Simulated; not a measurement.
**Pressure series in BaTe**

Consider BaTe in the rock salt structure (space group Fm-3m, No. 225; a = 6.941 Å).

Cell and atoms are relaxed at each pressure.

Levels (PAW): PBEsol (420 eV, no SOC); HSE06 (420 eV, scalar-relativistic without spin-orbit coupling).

Band gaps by level, all at the geometries relaxed with PBEsol:

| case | PBEsol | HSE06 |
|---|---|---|
| base | 1.46 eV | 2.23 eV |
| pressure −2 GPa | 1.61 eV | ? |
| pressure −1 GPa | 1.53 eV | 2.31 eV |
| pressure 0.3 GPa | 1.44 eV | 2.21 eV |
| pressure 0.7 GPa | 1.42 eV | 2.18 eV |
| pressure 3 GPa | 1.27 eV | ? |
| pressure 7.5 GPa | 1.04 eV | 1.77 eV |
| pressure 10 GPa | 0.92 eV | ? |

**Question.** Some entries are withheld; estimate them.

**Answer.** 
- pressure −2 GPa, HSE06: 2.38 eV
- pressure 3 GPa, HSE06: 2.03 eV
- pressure 10 GPa, HSE06: 1.64 eV

Single points use the geometry relaxed with PBEsol. The hybrid gap comes from the SCF mesh plus the semilocal run's edge points and a few special points and is an upper bound. With Te present, leaving out spin-orbit coupling can change the band edges. Load acts through the strain it causes; cell and atoms are relaxed under it. No phonon test of stability was made. No other phases were tried under pressure.
